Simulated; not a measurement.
Data:

End structure of a O vacancy (surface) in a 2x1 cell of the 1x1 (101) surface of tetragonal ZrO2 (a metastable polymorph) (cut with top plane O):

```xyz
35
Lattice="7.2421 0.0000 0.0000 0.0000 6.4048 0.0000 0.0000 0.0000 27.0000" Properties=species:S:1:pos:R:3 pbc="T T T"
O      1.8105     3.1682     9.6942
O      5.4316     3.1682     9.6942
O      0.0000     0.4037     9.8739
O      3.6210     0.4037     9.8739
Zr     0.0000     4.3373    10.6475
Zr     3.6210     4.3598    10.6648
Zr     1.8105     1.2871    10.4884
Zr     5.4316     1.2871    10.4884
O      1.7884     5.2777    11.1663
O      5.4537     5.2777    11.1663
O      0.0000     2.4851    11.4974
O      3.6210     2.5260    11.4804
O      1.8937     1.0391    12.6139
O      5.3484     1.0391    12.6139
O      0.0000     4.6563    12.8748
O      3.6210     4.7101    12.8219
Zr     0.0000     2.3757    13.5573
Zr     3.6210     2.1774    13.5410
Zr     1.8084     5.5566    13.4495
Zr     5.4337     5.5566    13.4495
O      1.8400     3.2108    14.0885
O      5.4021     3.2108    14.0885
O      0.0000     0.4894    14.3288
O      3.6210     0.2526    14.4602
O      1.5604     5.3120    15.5577
O      5.6817     5.3120    15.5577
O      0.0000     2.6514    15.8661
O      3.6210     2.4754    15.7432
Zr     0.0000     0.2824    16.4126
Zr     3.6210     0.1868    16.5339
Zr     1.8749     3.4494    16.3285
Zr     5.3672     3.4494    16.3285
O      1.8500     1.1073    17.0912
O      5.3921     1.1073    17.0912
O      3.6210     4.6339    17.1646
```

Slab: 35 atoms, 7.6 Å thick at the start (thin: gaps and levels are the slab's own); k 2x3x1, smearing 0.01 eV, dipole-corrected; single point; on the structure that PBE left under its start's symmetry; spin-polarised, no spin-orbit, no U. The starting moment vanished. The program's check for a lower electronic state was not made.

Task: What formation energy against ½ O2(g) at the same level does HSE06, at the PBE geometry and the start's symmetry run with an electronic-structure code give?

Result: 5.88 eV

Task: Give the change of the step from the bottom to the top vacuum level, against the clean slab at the level HSE06, at the PBE geometry and the start's symmetry.

Result: 0.42 eV
